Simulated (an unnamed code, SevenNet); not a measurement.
For BaMg2Sb2 (P-3m1, No. 164; start mp-9567), the machine-learned potential SevenNet-l3i5 (trained on PBE and PBE+U data) gives:

```
Property                     Result
-------------------  --------------
lattice parameter a         4.802 Å
c axis length               8.285 Å
formation enthalpy   -0.779 eV/atom
```

What does PBEsol (plane waves, PAW; the unnamed code) give for the same quantities?


- lattice constant a: 4.757 Å (falls by 0.9 %)
- lattice parameter c: 8.058 Å (falls by 2.7 %)
- formation enthalpy: -0.789 eV/atom (moves by -0.010 eV/atom)

Changes are worked out from the printed values.

Unless a cell is named, each level is at its own relaxed cell (SevenNet-l3i5 33.10, PBEsol 31.58 Å³/atom).

Levels without +SOC leave out spin–orbit coupling, which shifts energies and cells of such heavy elements.

Caveats: the relaxation could not lower the start's symmetry, so the cell can be a saddle point above a distorted one (SevenNet-l3i5, PBEsol). The unnamed code's density-functional and Hartree–Fock values are scalar-relativistic unless marked +SOC, with PAW data made under PBE.

A start named mp-… is a Materials Project structure, which can be a computed phase never made.
